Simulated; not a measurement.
We look at the surface energy of the Al(111) slab, the mean of its two faces. Reaction: 18 Al (fcc) → cell A.

Cell A: a slab of Al (fcc, Fm-3m) cut along (111), 18 atoms, hexagonal cell of 2.86 Å (7.1 Å²), symmetry P-3m1 within 0.02 Å, 39.7 Å thick under 16 Å of vacuum, in-plane vectors held at the crystal's; planes from bottom to top: Al × 18; all atoms within 0.5 Å of the crystal's sites, in a cell too small to show a reconstruction; spin state with PBE: run without spin, k-point mesh 18×18×1.
```
CELL_PARAMETERS angstrom
      2.85711     0.00000     0.00000
      1.42856     2.47433     0.00000
      0.00000     0.00000    55.65798
ATOMIC_POSITIONS crystal
  Al 0.33333 0.33333 0.14372
  Al 0.66667 0.66667 0.18608
  Al 0.00000 0.00000 0.22783
  Al 0.33333 0.33333 0.26982
  Al 0.66667 0.66667 0.31173
  Al 0.00000 0.00000 0.35353
  Al 0.33333 0.33333 0.39537
  Al 0.66667 0.66667 0.43721
  Al 0.00000 0.00000 0.47904
  Al 0.33333 0.33333 0.52096
  Al 0.66667 0.66667 0.56279
  Al 0.00000 0.00000 0.60463
  Al 0.33333 0.33333 0.64647
  Al 0.66667 0.66667 0.68827
  Al 0.00000 0.00000 0.73018
  Al 0.33333 0.33333 0.77217
  Al 0.66667 0.66667 0.81392
  Al 0.00000 0.00000 0.85628
```

Reference: Al (fcc, Fm-3m), 1 atom in the cell, the relaxed perfect crystal repeated, atoms not moved again, k-point mesh 18×18×20 on the run's own vectors.

Computed with an electronic-structure code (plane waves, PAW), its PAW set soft_1, cutoff 420 eV, 500 eV for r2SCAN. The structures are at rest with PBE, within the held lattices; other levels are single points on them. Neutral cells; Fermi-Dirac smearing of at most 0.10 eV in the solids, energies taken to zero width. The lattices are those relaxed with PBE, so at other levels the solids can be strained, which adds to the spread. A dispersion term (D3(BJ), or D4 for r2SCAN) was computed beside these levels and is taken off wherever the name lacks it. Space groups of crystals are read within 0.01 Å. Nuclei at rest; no vibrational terms. Cells are local rest points, mostly with their start's symmetry. No correction for cell size.

**Question.** Estimate the value that PBE returns for this input.

**Answer.** 0.79 J/m², for 18 Al (fcc) → cell A.

**Question.** List the value at the remaining levels and say how far they part.

**Answer.** 
```tsv
Level	value (J/m²)	less PBE
PBE+D3(BJ)	1.17	0.38
r2SCAN+D4	1.05	0.26
```

The levels shown span 0.38 J/m², from PBE (0.79) to PBE+D3(BJ) (1.17).

The program is a code for electronic structure.
